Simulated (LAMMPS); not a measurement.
Consider a symmetric tilt boundary about [111] in Ag (fcc), boundary plane (5-72) of one grain on (7-5-2) of the other (0 K).

All values are model results, not measurements: classical force field (static), pair style eam, the elements' _u3.eam files (universal-3 set of Foiles, Baskes and Daw) (LAMMPS).

Starting crystal:

Ag is taken in the cubic space group Fm-3m (No. 225), the fcc (Cu type) structure, Pearson symbol cF4. Lattice parameters: a = 4.090 Å, b = 4.090 Å, c = 4.090 Å, α = 90.00°, β = 90.00°, γ = 90.00°. Ag on 4a is coordinated by 12 Ag at 2.892 Å (cuboctahedral). (Neighbours: up to the widest gap in distance over summed covalent radii, below 1.35, at either atom.)

Estimate the largest excess energy of an atom for this model.

largest excess energy of an atom: 0.27 eV.
